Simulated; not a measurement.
Cell and atoms of amorphous Ga$_{28}$O$_{42}$:

```xyz
70
Lattice="9.5831 0.0000 0.0000 0.0000 9.5831 0.0000 0.0000 0.0000 9.5831" Properties=species:S:1:pos:R:3 pbc="T T T"
Ga     8.0133     9.5380     1.7926
Ga     8.2725     6.5823     2.7641
Ga     5.7320     5.0604     8.2597
Ga     0.8989     2.6932     6.1110
Ga     7.8681     1.7520     8.2133
Ga     5.5860     0.9594     2.8623
Ga     3.0227     6.5702     5.0405
Ga     9.0675     4.3540     8.0853
Ga     0.0734     7.0788     0.3190
Ga     2.8947     4.1631     8.4525
Ga     5.7174     0.7410     6.1840
Ga     4.2607     3.5048     4.6238
Ga     7.5605     7.1737     7.3699
Ga     7.2332     3.6396     1.3512
Ga     0.6201     2.0608     2.8764
Ga     4.7329     1.0521     9.2797
Ga     4.3841     8.1321     7.2164
Ga     6.3505     5.4478     5.1107
Ga     5.1096     5.2919     1.9952
Ga     1.4943     8.6072     3.2344
Ga     2.8526     0.7311     5.1817
Ga     1.6882     5.2942     2.1921
Ga     2.9181     7.4444     0.2779
Ga     7.6333     2.5256     4.5542
Ga     0.4369     9.1334     7.4814
Ga     5.9422     7.9813     0.5609
Ga     7.8592     8.6359     4.8206
Ga     3.2233     2.6386     1.5537
O      9.4478     2.8865     4.3765
O      7.9602     7.7079     1.1485
O      1.5753     3.3722     1.9403
O      2.8156     8.3763     4.5225
O      6.3887     0.2052     0.6651
O      6.9591     5.1323     2.4964
O      8.2271     3.2478     9.4282
O      4.1798     8.6981     9.0953
O      8.8489     6.1290     8.4916
O      2.6308     5.4793     0.3363
O      4.2055     1.0713     1.6304
O      6.1170     8.3538     6.4064
O      3.1920     6.8394     6.8611
O      4.7665     1.4019     4.5079
O      2.6869     2.7483     5.3209
O      1.2943     8.0362     8.8058
O      8.8844     8.0488     6.3752
O      4.3302     4.3872     7.3678
O      8.6677     0.1833     8.5479
O      4.5724     5.5299     4.5575
O      7.0130     2.2897     2.6644
O      1.2653     3.9631     7.5740
O      8.6254     2.9340     6.8801
O      4.6569     7.0174     1.5343
O      3.3524     2.4765     9.2819
O      6.7517     9.1318     3.2040
O      7.0120     5.3989     6.8633
O      7.4679     0.8884     5.4410
O      3.9416     0.3218     6.7180
O      6.1987     3.5874     5.0222
O      1.7270     7.5690     1.7106
O      1.2036     0.8104     6.3321
O      4.1919     3.8021     2.6808
O      5.6852     4.2837     0.3980
O      9.2335     8.3231     3.4437
O      1.9201     0.8563     3.4262
O      1.8191     5.6909     3.9678
O      5.9982     1.5998     7.9086
O      7.4809     6.7372     4.4454
O      6.0959     6.9236     8.6288
O      9.5035     5.6566     1.6619
O      9.3625     1.0977     1.6019
```

Level of theory: PBE, scalar-relativistic without spin-orbit coupling (plane waves to 420 eV, PAW).

A CHGNet melt-quench gave the starting glass, which DFT then relaxed. O atoms were pushed apart under 1.9 Å during the dynamics, to hinder bonds among them. The hot cell started wider than the set density and was brought back towards it in steps. It is the lowest in DFT energy of 2 quenches. It is a model cell: composition and starting density were chosen by hand, and all elements were melted together. No dispersion term was used. A short ab initio anneal came between quench and relaxation. Its density started from a set value of 4.73 and ended at 4.95 g/cm³. The simulated quench (nominally 350 K/ps over its main leg) is rapid and tends to freeze in more defects than a deposited or slowly cooled glass has. One small periodic cell is one sample of the glass; other quenches scatter about these values. The volume was free in the relaxation, at fixed shape. Stress components on the final sampling reach 1.6 GPa.

Cut-offs for bonds: Ga-Ga 2.68 Å, Ga-O 2.32 Å, O-O 1.58 Å. Two cations that share two anions don't count as bonded, nor two that share one unless they lie closer than Ga-Ga 2.61 Å.

Give the coordination numbers, mean bond lengths and angles.


| Item | Value |
|---|---|
| Mean coordination of Ga by anions | 4.43 (17 with 4, 10 with 5, 1 with 6) |
| Mean coordination of O | 2.95 (5 with 2, 34 with 3, 3 with 4) |
| Mean Ga-O bond | 1.934 Å (spread 0.087 Å, 124 counted) |
| Bond angle at Ga | mean 107.5°, spread 23.1° |
| Bond angle at O | mean 114.6°, spread 15.9° |

List the pairs of like atoms that count as bonded by the rules above.

There are none by these rules.

What Bader charges do the atoms carry, from a run on the zone centre alone?

Means (range): Ga +1.86 e (+1.80 to +1.92), O -1.24 e (-1.28 to -1.19).
```csv
atom,charge (e)
Ga1,+1.85
Ga2,+1.88
Ga3,+1.82
Ga4,+1.89
Ga5,+1.84
Ga6,+1.85
Ga7,+1.86
Ga8,+1.86
Ga9,+1.85
Ga10,+1.86
Ga11,+1.86
Ga12,+1.89
Ga13,+1.87
Ga14,+1.84
Ga15,+1.84
Ga16,+1.89
Ga17,+1.80
Ga18,+1.86
Ga19,+1.83
Ga20,+1.86
Ga21,+1.91
Ga22,+1.85
Ga23,+1.87
Ga24,+1.86
Ga25,+1.86
Ga26,+1.85
Ga27,+1.92
Ga28,+1.84
O29,-1.23
O30,-1.26
O31,-1.24
O32,-1.26
O33,-1.25
O34,-1.26
O35,-1.24
O36,-1.25
O37,-1.25
O38,-1.25
O39,-1.22
O40,-1.28
O41,-1.20
O42,-1.26
O43,-1.24
O44,-1.21
O45,-1.21
O46,-1.19
O47,-1.23
O48,-1.24
O49,-1.26
O50,-1.24
O51,-1.23
O52,-1.22
O53,-1.23
O54,-1.24
O55,-1.24
O56,-1.24
O57,-1.24
O58,-1.24
O59,-1.26
O60,-1.25
O61,-1.25
O62,-1.26
O63,-1.27
O64,-1.25
O65,-1.23
O66,-1.22
O67,-1.23
O68,-1.26
O69,-1.23
O70,-1.20
```
